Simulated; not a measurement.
# MoS2, response to strain

Take MoS2 (space group P6_3/mmc, No. 194; a = 3.109 Å, c = 11.709 Å; layered, stacked along the Cartesian z axis) as the base. Axes: x lies along a and z along c of the hexagonal cell.

Strains are applied to the cell and any free atomic positions relax.

Method: PBEsol-D3(BJ), PAW, cutoff 420 eV, scalar-relativistic without spin-orbit coupling.

Notes on the quantities. energy relative to the base: free energy F; pressure: mean of the normal stresses, compression positive.

| case | energy relative to the base | largest internal atomic displacement | pressure | smallest direct gap |
|---|---|---|---|---|
| base | 0 meV/atom | – | 0.0 kbar | 1.79 eV |
| uniaxial strain ε_zz = −3.00 % | [?] | [?] | 17.3 kbar | 1.75 eV |
| uniaxial strain ε_zz = −2.40 % | +3.3 meV/atom | 0.032 Å | 13.1 kbar | 1.76 eV |
| uniaxial strain ε_zz = −1.80 % | +1.8 meV/atom | 0.024 Å | 9.3 kbar | 1.77 eV |
| uniaxial strain ε_zz = −1.20 % | [?] | 0.016 Å | 5.8 kbar | 1.78 eV |
| uniaxial strain ε_zz = −0.60 % | +0.2 meV/atom | – | [?] | 1.79 eV |

### Question
Fill in the withheld entries from the trend.

### Answer

- uniaxial strain ε_zz = −3.00 %, energy relative to the base: +5.4 meV/atom
- uniaxial strain ε_zz = −3.00 %, largest internal atomic displacement: 0.039 Å
- uniaxial strain ε_zz = −1.20 %, energy relative to the base: +0.8 meV/atom
- uniaxial strain ε_zz = −0.60 %, pressure: 2.7 kbar

Whether these cells are dynamically stable was not tested.
